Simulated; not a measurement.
Functionals compared on monolayer GaSe, in the program (plane waves, PAW). The structure was relaxed with PBE; the other rows are single points on it. Cutoff 420 eV (500 eV for r2SCAN). HSE06 used the coarser mesh 6x6x1.

Slab: 4 atoms; k 12x12x1, smearing 0.025 eV, dipole-corrected; all atoms relaxed; symmetry of the start imposed; no spin, no spin-orbit, no U. These notes are the PBE run's.

```json
[
 {"functional": "PBE", "gap of the slab on its k-mesh (eV)": "1.81", "highest filled level below the top vacuum level (eV)": "5.80", "rough cost of the single point": "–"},
 {"functional": "LDA", "gap of the slab on its k-mesh (eV)": "1.64", "highest filled level below the top vacuum level (eV)": "6.03", "rough cost of the single point": "about 30 core-seconds (a rough figure)"},
 {"functional": "PBEsol", "gap of the slab on its k-mesh (eV)": "1.75", "highest filled level below the top vacuum level (eV)": "5.83", "rough cost of the single point": "roughly 30 core-seconds"},
 {"functional": "r2SCAN", "gap of the slab on its k-mesh (eV)": "…", "highest filled level below the top vacuum level (eV)": "…", "rough cost of the single point": "roughly 70 core-seconds"}
]
```

Q: Some entries are withheld; supply them.

A: 
- r2SCAN, gap of the slab on its k-mesh (eV): 2.29
- r2SCAN, highest filled level below the top vacuum level (eV): 6.09

The program is a code for electronic structure.
